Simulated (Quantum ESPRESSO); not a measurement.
## Worked example: self-consistent single point of SrBi3 (Pm-3m, 4 atoms in the cell) in Quantum ESPRESSO

Level of theory: PBEsol, PseudoDojo standard norm-conserving (PBESOL) pseudopotentials (plane waves; Quantum ESPRESSO).

The input file:

```fortran
&CONTROL
 calculation = 'scf'
 prefix = 'scf'
 outdir = './tmp'
 pseudo_dir = './'
 tprnfor = .true.
 tstress = .true.
/
&SYSTEM
 ibrav = 1
 celldm(1) = 9.5425386732
 nat = 4
 ntyp = 2
 ecutwfc = 70
 occupations = 'smearing'
 smearing = 'gauss'
 degauss = 0.0073499
/
&ELECTRONS
 conv_thr = 1.0d-9
 mixing_beta = 0.7
/
ATOMIC_SPECIES
Sr    87.6200  Sr.upf
Bi   208.9804  Bi.upf
ATOMIC_POSITIONS {crystal}
Sr    0.0000000000    0.0000000000    0.0000000000
Bi    0.5000000000    0.5000000000    0.0000000000
Bi    0.0000000000    0.5000000000    0.5000000000
Bi    0.5000000000    0.0000000000    0.5000000000
K_POINTS {automatic}
5 5 5  0 0 0
```

Output (repeated stretches shortened):

```
     G-vector sticks info
     --------------------
     sticks:   dense  smooth     PW     G-vecs:    dense   smooth      PW
     Sum        2025    2025    561                68699    68699   10059

     bravais-lattice index     =            1
     lattice parameter (alat)  =       9.5425  a.u.
     unit-cell volume          =     868.9440 (a.u.)^3
     number of atoms/cell      =            4
     number of atomic types    =            2
     number of electrons       =        55.00
     number of Kohn-Sham states=           34
     kinetic-energy cutoff     =      70.0000  Ry
     charge density cutoff     =     280.0000  Ry
     scf convergence threshold =      1.0E-09
     mixing beta               =       0.7000
     number of iterations used =            8  plain     mixing
     Exchange-correlation= PBESOL
                           (   1   4  10   8   0   0   0)

     crystal axes: (cart. coord. in units of alat)
               a(1) = (   1.000000   0.000000   0.000000 )
               a(2) = (   0.000000   1.000000   0.000000 )
               a(3) = (   0.000000   0.000000   1.000000 )

     reciprocal axes: (cart. coord. in units 2 pi/alat)
               b(1) = (  1.000000  0.000000  0.000000 )
               b(2) = (  0.000000  1.000000  0.000000 )
               b(3) = (  0.000000  0.000000  1.000000 )

     ./Sr.upf
     Pseudo is Norm-conserving + core correction, Zval = 10.0
     Using radial grid of 1834 points,  6 beta functions with:

     ./Bi.upf
     Pseudo is Norm-conserving + core correction, Zval = 15.0
     Using radial grid of 1474 points,  8 beta functions with:

     atomic species   valence    mass     pseudopotential
     Sr               10.00    87.62000     Sr( 1.00)
     Bi               15.00   208.98040     Bi( 1.00)

     48 Sym. Ops., with inversion, found

   Cartesian axes

     site n.     atom                  positions (alat units)
         1        Sr     tau(   1) = (   0.0000000   0.0000000   0.0000000  )
         2        Bi     tau(   2) = (   0.5000000   0.5000000   0.0000000  )
         3        Bi     tau(   3) = (   0.0000000   0.5000000   0.5000000  )
         4        Bi     tau(   4) = (   0.5000000   0.0000000   0.5000000  )

     number of k points=    10  Gaussian smearing, width (Ry)=  0.0073
                       cart. coord. in units 2pi/alat
        k(    1) = (   0.0000000   0.0000000   0.0000000), wk =   0.0160000
        k(    2) = (   0.0000000   0.0000000   0.2000000), wk =   0.0960000
        k(    3) = (   0.0000000   0.0000000   0.4000000), wk =   0.0960000
   [... 7 lines left out ...]

     Dense  grid:    68699 G-vectors     FFT dimensions: (  54,  54,  54)

     Initial potential from superposition of free atoms

     starting charge      54.9899, renormalised to      55.0000

     Self-consistent Calculation

     iteration #  1     ecut=    70.00 Ry     beta= 0.70
     Davidson diagonalization with overlap
     ethr =  1.00E-02,  avg # of iterations =  5.6

     Threshold (ethr) on eigenvalues was too large:
     Diagonalizing with lowered threshold

     Davidson diagonalization with overlap
     ethr =  2.38E-05,  avg # of iterations =  7.9

     total energy              =    -558.62048684 Ry
     estimated scf accuracy    <       0.01935772 Ry

     iteration #  2     ecut=    70.00 Ry     beta= 0.70
     Davidson diagonalization with overlap
     ethr =  3.52E-05,  avg # of iterations =  3.5

     total energy              =    -558.62585666 Ry
     estimated scf accuracy    <       0.00605903 Ry

     iteration #  3     ecut=    70.00 Ry     beta= 0.70
     Davidson diagonalization with overlap
     ethr =  1.10E-05,  avg # of iterations =  2.5

     total energy              =    -558.62703449 Ry
     estimated scf accuracy    <       0.00011930 Ry

   [... 3 blocks of this kind left out ...]

     iteration #  7     ecut=    70.00 Ry     beta= 0.70
     Davidson diagonalization with overlap
     ethr =  7.61E-11,  avg # of iterations =  3.6

     total energy              =    -558.62706818 Ry
     estimated scf accuracy    <          1.7E-09 Ry

     iteration #  8     ecut=    70.00 Ry     beta= 0.70
     Davidson diagonalization with overlap
     ethr =  3.11E-12,  avg # of iterations =  3.5

     End of self-consistent calculation

          k = 0.0000 0.0000 0.0000 (  8601 PWs)   bands (ev):

   -24.8897 -12.0079 -12.0079 -12.0079 -11.9970 -11.9282 -11.9282 -11.9056
   -11.9056 -11.9056 -11.8897 -11.8897 -11.8236 -11.8192 -11.8192 -11.8192
    -6.9533  -6.9533  -6.9533  -1.8495   1.2143   1.2143   7.3856   7.3856
     7.3856  11.1475  11.1475  11.1475  12.1643  12.7613  12.7615  13.5370
    13.5370  13.5370

          k = 0.0000 0.0000 0.2000 (  8581 PWs)   bands (ev):

   -24.8895 -12.0058 -11.9913 -11.9913 -11.9883 -11.9275 -11.9192 -11.9077
   -11.9066 -11.9066 -11.8982 -11.8895 -11.8372 -11.8372 -11.8319 -11.8192
    -6.9704  -6.9488  -6.9488  -1.6407   0.8274   1.2496   7.5328   7.5328
     7.7272  10.0623  10.5573  10.5573  12.0103  12.9721  13.0929  13.0929
    13.3446  13.5199

   [... 8 blocks of this kind left out ...]

     the Fermi energy is    10.6428 ev

!    total energy              =    -558.62706818 Ry
     estimated scf accuracy    <          6.2E-11 Ry
     smearing contrib. (-TS)   =      -0.00121435 Ry
     internal energy E=F+TS    =    -558.62585383 Ry

     The total energy is F=E-TS. E is the sum of the following terms:
     one-electron contribution =    -154.85043129 Ry
     hartree contribution      =     108.01576119 Ry
     xc contribution           =    -144.00865618 Ry
     ewald contribution        =    -367.78252756 Ry

     convergence has been achieved in   8 iterations

     Forces acting on atoms (cartesian axes, Ry/au):

     atom    1 type  1   force =     0.00000000    0.00000000    0.00000000
   [... zero for the other atoms too ...]

     Total force =     0.000000     Total SCF correction =     0.000000

          total   stress  (Ry/bohr**3)                   (kbar)     P=      -18.12
  -0.00012319   0.00000000   0.00000000          -18.12        0.00        0.00
   0.00000000  -0.00012319   0.00000000            0.00      -18.12        0.00
   0.00000000   0.00000000  -0.00012319            0.00        0.00      -18.12

   JOB DONE.
```

The run converged in 8 iterations.

The starting cell comes from a database of computed structures (which also holds hypothetical and non-ambient phases and stackings), without a prior relaxation at this level. Its lattice was rescaled by a random factor within 2.5 % of one.
